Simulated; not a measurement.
In a bare Nb wire along [111], 31 atoms a period, spin-degenerate bands cross the Fermi level 20 times between Γ and the zone edge.

The numbers are results of PBE (plane waves to 420 eV, PAW), not measurements. Mesh 1×1×22. No spin polarisation, so a magnetic state wasn't tested. Periodic along z alone, with about 11 Å of vacuum beside it. An idealised model, cut from the bulk lattice. Only distortions within the start's symmetry and period were free. Values not marked SOC lack spin–orbit coupling.

### Question
What are the conductance and the two-terminal resistance of a perfect, endless piece?

### Answer
Each crossing on the half of the zone with k > 0 has a partner at −k, so it gives one mode in each direction. Counting spin there are 40 modes, each carrying e²/h = 38.74 μS. G = 40 × 38.74 = 1549.6 μS and R = 1/G = 0.65 kΩ, whatever the length. Scattering by phonons, roughness and contacts can only raise R.
